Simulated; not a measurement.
A junction of AlP and BeTe (zinc blende or diamond type) with the (110) plane, the lattice of AlP, plain interfaces has a valence offset of +0.75 eV and a conduction offset of +0.67 eV (BeTe less AlP; cell of 7/7 layers).

Plane-wave PAW runs of the program at 420 eV without spin–orbit coupling: superlattices relaxed at PBE give the line-up of the potential, and HSE06 the edges of the strained bulks, on coarser meshes and at the points of PBE's edges. Conduction edges are the lowest valleys, and lattices are PBE's, which mostly lie over measured ones. Materials are held in the type named, stable or not, and perovskites are cubic and untilted by symmetry.

The pair is picked from cases where an offset moves by 0.05 eV or more; larger jumps than 0.2 eV per 1 % of strain, or 0.6 eV, are left out as doubtful line-ups.

**Question.** How do they change on going to the lattice of BeTe, all else kept?

**Answer.** The valence offset moves by -0.42 eV to +0.33 eV, and the conduction offset moves by +0.22 eV to +0.89 eV.
